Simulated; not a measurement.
Start from PbSe in the rock salt structure (space group Fm-3m, No. 225; a = 6.2178 Å).

It is then changed as follows: a hydrostatic pressure of 0.9 GPa.

Levels (PAW): PBE (420 eV, without spin-orbit coupling); r2SCAN (500 eV, no spin-orbit coupling); HSE06 (420 eV, spin-orbit coupling left out); PBE+SOC (420 eV, noncollinear with spin-orbit coupling).

At the geometry relaxed with PBE, these levels gave the following band gaps, in shuffled order: (a) 0.38 eV, (b) 0.79 eV, (c) 0.11 eV, (d) 0.67 eV.

Q: Match each gap to its level.

A: (a) PBE; (b) HSE06; (c) PBE+SOC; (d) r2SCAN.

Single points use the geometry relaxed with PBE. HSE06 gaps are upper bounds (no full band path). Differences between runs with and without spin-orbit coupling are approximate. Spin-orbit coupling, missing from the scalar runs, can matter with Pb. Load acts through the strain it causes; cell and atoms are relaxed under it. Stability against distortions was not tested. The zero or small gap of PbSe under pressure 0.9 GPa can change with the level of theory.
